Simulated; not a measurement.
```xyz
12
Lattice="6.3303 0.0000 0.0000 0.0000 3.5900 0.0000 -2.2628 0.0000 5.9121" Properties=species:S:1:pos:R:3 pbc="T T T"
Zr     4.7447     2.6925     0.0043
Hf     0.4551     2.6925     2.9518
Hf     3.6124     0.8975     2.9603
Zr    -0.6772     0.8975     5.9078
O      4.9240     2.6925     2.0664
O      0.6203     2.6925     5.0075
O      2.7713     2.6925     3.5216
O      0.7394     2.6925     0.5962
O      3.4472     0.8975     0.9047
O     -0.8564     0.8975     3.8457
O      1.2963     0.8975     2.3906
O      3.3281     0.8975     5.3159
```

No spin polarisation.

The values are results of plane-wave PAW DFT at the r2SCAN level (unnamed code 500 eV), spin-orbit coupling left out, not measurements. k-mesh 6×9×6 (Γ-centred); smearing 0.05 eV (Fermi–Dirac).

What band gap does the calculation give?

4.82 eV.

What is the computed gap character (in this cell's own zone, which can be folded)?

Indirect, A → Γ.

These are small ordered cells, not random alloys; other orderings at the same x differ. With Hf present, leaving out spin-orbit coupling can change the band edges. Whether these cells are dynamically stable was not tested. The cell was made from HfO2 by this change: x(Zr) = 0.5, 12 atoms, P2_1/m.
